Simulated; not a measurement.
The reference is Os in the hcp (Mg type) structure (space group P6_3/mmc, No. 194).

```
CELL_PARAMETERS angstrom
      2.73835     0.00000     0.00000
     -1.36917     2.37148     0.00000
      0.00000     0.00000     4.31593
ATOMIC_POSITIONS crystal
  Os 0.33333 0.66667 0.75000
  Os 0.66667 0.33333 0.25000
```

The other end (x = 1) is Ru in the hcp (Mg type) structure (space group P6_3/mmc, No. 194): 13.49 Å³/atom, gap zero.

The values are results of Kohn–Sham DFT with the r2SCAN functional, run with PAW and 500 eV plane waves, no SOC, not measurements.

Base values:

```
Quantity                         Value
-----------------------------  -------
Shortest interatomic distance  2.675 Å
```

One thing is altered: a fraction x = 0.5 of the Os sites is given to Ru, ordered in a cell of 8 atoms (starting symmetry Pnma) and fully relaxed.

Starting cell:

```
CELL_PARAMETERS angstrom
      0.00000     0.00000    -4.28906
     -4.08195     2.35671     0.00000
      2.72130     4.71343     0.00000
ATOMIC_POSITIONS crystal
  Ru 0.25000 0.16667 0.25000
  Ru 0.25000 0.66667 0.50000
  Os 0.25000 0.16667 0.75000
  Os 0.25000 0.66667 0.00000
  Os 0.75000 0.83333 0.25000
  Os 0.75000 0.33333 0.50000
  Ru 0.75000 0.83333 0.75000
  Ru 0.75000 0.33333 0.00000
```

Question: What happens to the mixing energy?

Answer: The mixing energy comes out as -0.01 eV/atom (to 0.01 eV only: unlike meshes or grids).

Question: Predict the new shortest interatomic distance.

Answer: The shortest interatomic distance shrinks by 0.019 Å (2.675 Å → 2.656 Å).

Question: What happens to the deviation of the volume from the linear?

Answer: The deviation of the volume from the linear (Vegard-type) interpolation comes out as 0.0 %.

Each cell is one ordered arrangement of few atoms, which overstates ordering effects compared with a random alloy. No phonon test of stability was made. The final runs are not spin-polarised.
